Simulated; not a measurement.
Take SnS (space group Cmcm, No. 63; a = 4.055 Å, b = 11.347 Å, c = 4.060 Å; a molecular crystal) as the base.

Level of theory: PBE-D3(BJ) (plane waves to 420 eV, PAW, scalar-relativistic without spin-orbit coupling), earlier PAW set.

One change was made to it. Results:

```
quantity             base     after
---------------  --------  --------
band gap          0.18 eV      zero
volume per atom  23.35 Å³  22.00 Å³
```

### Question
Which change produced these results?
(A) pressure 15 GPa
(B) pressure 3 GPa
(C) pressure 30 GPa

### Answer
B, pressure 3 GPa. For comparison, the volume per atom in the other runs: pressure 15 GPa gives 19.13 Å³; pressure 30 GPa gives 17.20 Å³.

The mesh was chosen for an insulator and is coarse for the gapless case. Load acts through the strain it causes; cell and atoms are relaxed under it. Whether these cells are dynamically stable was not tested. No other phases were tried under pressure. All final runs are without spin polarisation. A zero or small gap of SnS can be the functional's error rather than a property of the material.

The program is an electronic-structure code.
